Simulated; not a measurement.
## ZnInGaO4, response to strain

Take ZnInGaO4 (space group R3m, No. 160) as the base.

```yaml
crystal:
  lattice:
    - [1.67802, 0.96880, 8.70383]
    - [-1.67802, 0.96880, 8.70383]
    - [0.00000, -1.93761, 8.70383]
  atoms:
    - { symbol: In, position: [0.99692, 0.99692, 0.99692] }
    - { symbol: Ga, position: [0.21295, 0.21295, 0.21295] }
    - { symbol: Zn, position: [0.78120, 0.78120, 0.78120] }
    - { symbol: O, position: [0.13648, 0.13648, 0.13648] }
    - { symbol: O, position: [0.87896, 0.87896, 0.87896] }
    - { symbol: O, position: [0.28877, 0.28877, 0.28877] }
    - { symbol: O, position: [0.70473, 0.70473, 0.70473] }
```

Cartesian axes are those of the cell as printed.

Strains are applied to the cell and any free atomic positions relax; under stress the whole cell relaxes.

The values are results of PBE (PAW, scalar-relativistic without spin-orbit coupling), not measurements.

Notes on the quantities. energy relative to the base: free energy F.

```json
[
 {"case": "base", "electron mass": "0.17 mₑ along c, 0.19 mₑ across (at Γ)", "band gap": "1.11 eV", "volume per atom": "12.13 Å³", "energy relative to the base": "0 meV/atom"},
 {"case": "uniaxial strain ε_xx = −1.04 %", "electron mass": "0.17 mₑ along z, 0.19 mₑ across (at Γ)", "band gap": "1.13 eV", "volume per atom": "12.00 Å³", "energy relative to the base": "+1.0 meV/atom"},
 {"case": "uniaxial strain ε_yy = +1.69 %", "electron mass": "0.16 mₑ along z, 0.18 mₑ across (at Γ)", "band gap": "1.04 eV", "volume per atom": "12.33 Å³", "energy relative to the base": "+2.4 meV/atom"},
 {"case": "uniaxial stress, 3 GPa compression along z", "electron mass": "0.18 mₑ along z, 0.19 mₑ across (at Γ)", "band gap": "1.18 eV", "volume per atom": "12.05 Å³", "energy relative to the base": "+2.1 meV/atom"}
]
```

Effective masses come from finite differences of ±0.01 Å⁻¹. Beyond what the load breaks, stability against distortions was not tested.
